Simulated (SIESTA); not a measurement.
# A self-consistent single point of a sheet of CdI2 (3 atoms in the cell) with SIESTA

Method: GGA PBE, numerical atomic orbitals DZP, PseudoDojo PBE standard norm-conserving potentials (rewritten from UPF to PSML) (SIESTA).

The input file:

```
# files in the folder: Cd.psml I.psml (PseudoDojo PBE standard)
SystemName  CdI2
SystemLabel siesta

NumberOfAtoms                3
NumberOfSpecies              2
%block ChemicalSpeciesLabel
  1 48 Cd
  2 53 I
%endblock ChemicalSpeciesLabel
LatticeConstant              1.0 Bohr
%block LatticeVectors
     8.012438768    0.000000000    0.000000000
    -4.006219384    6.938976064    0.000000000
     0.000000000    0.000000000   32.970724439
%endblock LatticeVectors
AtomicCoordinatesFormat      Ang
%block AtomicCoordinatesAndAtomicSpecies
     0.024017480   -0.039411018    8.768290889  1
    -0.001486120    2.449736436   10.333074460  2
     2.097468640    1.261622582    7.069668651  2
%endblock AtomicCoordinatesAndAtomicSpecies

XC.functional                GGA
XC.authors                   PBE
PAO.BasisSize                DZP
PAO.EnergyShift              0.01 Ry
MeshCutoff                   300 Ry
%block kgrid.MonkhorstPack
    6   0   0  0.0
    0   6   0  0.0
    0   0   1  0.0
%endblock kgrid.MonkhorstPack
OccupationFunction           FD
ElectronicTemperature        0.1 eV

MaxSCFIterations             150
SCF.Mixer.Method             Pulay
SCF.Mixer.Weight             0.2
SCF.Mixer.History            6
SCF.DM.Tolerance             1.0E-05
Diag.ParallelOverK           true
WriteForces                  true
Charge.Mulliken              end
```

Output, abridged:

```
reinit: Reading from file input.fdf

reinit: System Name: CdI2
reinit: System Label: siesta

coor:   Atomic-coordinates input format  =     Cartesian coordinates
coor:                                          (in Angstroms)

siesta: Atomic coordinates (Bohr) and species
siesta:      0.04539  -0.07448  16.56967  1        1
siesta:     -0.00281   4.62933  19.52668  2        2
siesta:      3.96364   2.38412  13.35974  2        3

siesta: System type = slab

initatomlists: Number of atoms, orbitals, and projectors:      3    45    82

siesta: ******************** Simulation parameters ****************************
redata: Spin configuration                          = none
redata: Time-Reversal Symmetry                      = T
redata: Number of Atomic Species                    =        2
redata: Mesh Cutoff                                 =   300.0000 Ry
redata: Net charge of the system                    =     0.0000 |e|
redata: Min. number of SCF Iter                     =        0
redata: Max. number of SCF Iter                     =      150
redata: SCF convergence failure will abort job
redata: SCF mix quantity                            = Hamiltonian
redata: Mix DM or H after convergence               =   F
redata: Recompute H after scf cycle                 =   F
redata: Mix DM in first SCF step                    =   T
redata: No kicks to SCF
redata: DM Mixing Weight for Kicks                  =     0.5000
redata: Require Harris convergence for SCF          =   F
redata: Harris energy tolerance for SCF             =     0.000100 eV
redata: Require DM convergence for SCF              =   T
redata: DM tolerance for SCF                        =     0.000010
redata: Require EDM convergence for SCF             =   F
redata: EDM tolerance for SCF                       =     0.001000 eV
redata: Require H convergence for SCF               =   T
redata: Hamiltonian tolerance for SCF               =     0.001000 eV
   [... lines left out ...]
diag: Parallel distribution                         =     1 x     1
diag: Used triangular part                          = Lower
diag: Absolute tolerance                            =  0.100E-15
diag: Orthogonalization factor                      =  0.100E-05
diag: Memory factor                                 =  1.0000

superc: Internal auxiliary supercell:     5 x     5 x     1  =      25
superc: Number of atoms, orbitals, and projectors:     75   1125   2050

                        Single-point calculation

superc: Internal auxiliary supercell:     5 x     5 x     1  =      25
superc: Number of atoms, orbitals, and projectors:     75   1125   2050

outcell: Unit cell vectors (Ang):
        4.240000    0.000000    0.000000
       -2.120000    3.671948    0.000000
        0.000000    0.000000   17.447356

outcell: Cell vector modules (Ang)   :    4.240000    4.240000   17.447356
outcell: Cell angles (23,13,12) (deg):     90.0000     90.0000    120.0000
outcell: Cell volume (Ang**3)        :    271.6389
new_DM -- step:     1
Initializing Density Matrix...

Attempting to read DM from file... Failed...
DM filled with atomic data:

InitMesh: MESH = 40 x 40 x 192 = 307200
InitMesh: Mesh cutoff (required, used) =   300.000   327.966 Ry

stepf: Fermi-Dirac step function
        iscf     Eharris(eV)        E_KS(eV)     FreeEng(eV)     dDmax    Ef(eV) dHmax(eV)
   scf:    1    -5463.417657    -5469.377755    -5469.377755  1.382857 -2.635281 15.417276
   scf:    2    -5473.571056    -5471.786473    -5471.786473  0.236784 -3.243077  7.015600
   scf:    3    -5472.666244    -5472.375180    -5472.375181  0.196124 -3.586545  0.793023
   scf:    4    -5472.418920    -5472.405181    -5472.405182  0.053831 -3.610734  0.149392
   scf:    5    -5472.406204    -5472.405800    -5472.405801  0.004979 -3.616657  0.090207
   scf:    6    -5472.406294    -5472.406163    -5472.406163  0.012456 -3.650317  0.084661
   scf:    7    -5472.406348    -5472.406322    -5472.406323  0.003895 -3.661366  0.024054
   scf:    8    -5472.406332    -5472.406331    -5472.406331  0.001243 -3.658945  0.006153
   scf:    9    -5472.406332    -5472.406331    -5472.406332  0.000287 -3.659230  0.000538
   scf:   10    -5472.406332    -5472.406332    -5472.406332  0.000045 -3.658958  0.000227
   scf:   11    -5472.406332    -5472.406332    -5472.406332  0.000031 -3.658870  0.000058
   scf:   12    -5472.406332    -5472.406332    -5472.406332  0.000009 -3.658847  0.000014
SCF Convergence by DM+H criterion
max |DM_out - DM_in|         :     0.0000090367
max |H_out - H_in|      (eV) :     0.0000137761
SCF cycle converged after 12 iterations

Using DM_out to compute the final energy and forces

siesta: E_KS(eV) =            -5472.4063

siesta: E_KS - E_eggbox =     -5472.4063

siesta: Atomic forces (eV/Ang):
     1   -0.100217    0.186069   -0.459436
     2    0.054994   -0.075496    0.692554
     3    0.045042   -0.111212   -0.232660
   Tot   -0.000181   -0.000639    0.000458
   Max    0.692554
   Res    0.300486    sqrt( Sum f_i^2 / 3N )
   Max    0.692554    constrained

Stress tensor Voigt[x,y,z,yz,xz,xy] (kbar):       -4.25       -3.77       -8.74       -0.41       -0.05        0.26
(Free)E + p*V (eV/cell)    -5471.4589
Target enthalpy (eV/cell)    -5472.4063

siesta: Program's energy decomposition (eV):
siesta: Ebs     =      -889.297701
siesta: Eions   =      7957.548076
siesta: Ena     =      1247.370579
siesta: Ekin    =      1858.744945
siesta: Enl     =       219.546527
siesta: Eso     =         0.000000
siesta: Edftu   =         0.000000
siesta: DEna    =        37.091945
siesta: DUscf   =         1.029938
siesta: DUext   =         0.000000
siesta: Ex      =      -821.498208
siesta: Ec      =       -57.143981
siesta: Exc     =      -878.642190
siesta: Eharris =     -5472.406332
siesta: Etot    =     -5472.406332
siesta: FreeEng =     -5472.406332

siesta: Atomic forces (eV/Ang):
siesta:      1   -0.100217    0.186069   -0.459436
siesta:      2    0.054994   -0.075496    0.692554
siesta:      3    0.045042   -0.111212   -0.232660
siesta: ----------------------------------------
siesta:    Tot   -0.000181   -0.000639    0.000458

siesta: Stress tensor (static) (eV/Ang**3):
siesta:    -0.002654    0.000164   -0.000034
siesta:     0.000164   -0.002356   -0.000259
siesta:    -0.000034   -0.000259   -0.005453

siesta: Cell volume =        271.638924 Ang**3

siesta: Pressure (static):
siesta:                Solid            Molecule  Units
siesta:           0.00003799          0.00002142  Ry/Bohr**3
siesta:           0.00348771          0.00196703  eV/Ang**3
siesta:           5.58792803          3.15153044  kBar

mulliken: Atomic and Orbital Populations:

Species: Cd
Atom  Qatom  Qorb
               4s      5s      5s      4py     4pz     4px     5py     5pz
               5px     4dxy    4dyz    4dz2    4dxz    4dx2-y2 4dxy    4dyz
               4dz2    4dxz    4dx2-y2
   1 19.995   2.002   1.115  -0.151   2.005   2.005   2.005   0.376   0.361
              0.373   1.954   1.938   1.978   1.938   1.955   0.026   0.041

              0.006   0.041   0.025

Species: I
Atom  Qatom  Qorb
               5s      5s      5py     5pz     5px     5py     5pz     5px
               5Pdxy   5Pdyz   5Pdz2   5Pdxz   5Pdx2-y2
   2  6.993   1.794   0.061   1.623   1.827   1.604   0.023  -0.059   0.030
              0.018   0.019   0.015   0.020   0.018
   3  7.012   1.824   0.049   1.622   1.809   1.670   0.019  -0.063   0.005
              0.015   0.017   0.014   0.015   0.015

mulliken: Qtot =       34.000

Mulliken Atomic Populations:
Atom #   charge [q] valence [e]  Species
     1     0.005008   19.994992  Cd
     2     0.006503    6.993497  I
     3    -0.011511    7.011511  I
 Total    -0.000000

siesta: Electric dipole (a.u.)  =    0.000000   -0.000000    0.072613
siesta: Electric dipole (Debye) =    0.000000   -0.000000    0.184563
```

The run converged in 12 iterations.

The starting cell was generated: these elements placed on a structure prototype, without a prior relaxation; it need not be a known phase or ordering of this composition. Its atoms were displaced at random. Values carry the incompleteness of an atom-centred basis.
